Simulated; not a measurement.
# How far PBE and r2SCAN part for SiC, Si → Pb

The parent structure is SiC (space group P6_3mc, No. 186; a = 3.095 Å, c = 15.187 Å).

(Cell as relaxed with PBE.)

Levels (PAW): PBE (420 eV, scalar-relativistic without spin-orbit coupling); r2SCAN (500 eV, no SOC).

Each level relaxes its own structure.

```tsv
base	PBE	r2SCAN
volume per atom	10.50 Å³	10.33 Å³
lattice parameter a	3.095 Å	3.078 Å
```

Perturbation: every Si is replaced by Pb, then cell and atoms are relaxed.

```csv
quantity,PBE,r2SCAN
lattice parameter a,3.779 Å,3.745 Å
c/a ratio,4.904,4.905
```

PBE's lattice parameter a lies 0.034 Å above r2SCAN's (0.9 %). Neither level is exact; r2SCAN is the comparison here, not a measurement.

Whether these cells are dynamically stable was not tested. As relaxed here, PbC is a hypothetical phase, not in the database extracts checked. All final runs are without spin polarisation.
